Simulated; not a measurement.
# Energy of PdGe2 (space group No. 180) less that of PdGe2 (space group No. 225), by level of theory

Both crystals are hypothetical cells, made by putting Pd and Ge on the sites of known structure types: CrSi2 (No. 180) and fluorite (No. 225). No measured value is used here.

```csv
level (code),value (meV/atom)
PBE,149
PBEsol,151
PBE-D3(BJ),113
```

Each level is taken at its own relaxed cell. The program's density-functional and Hartree–Fock values are scalar-relativistic unless marked +SOC, with PAW data made under PBE.

The program is a quantum-chemistry and plane-wave code.
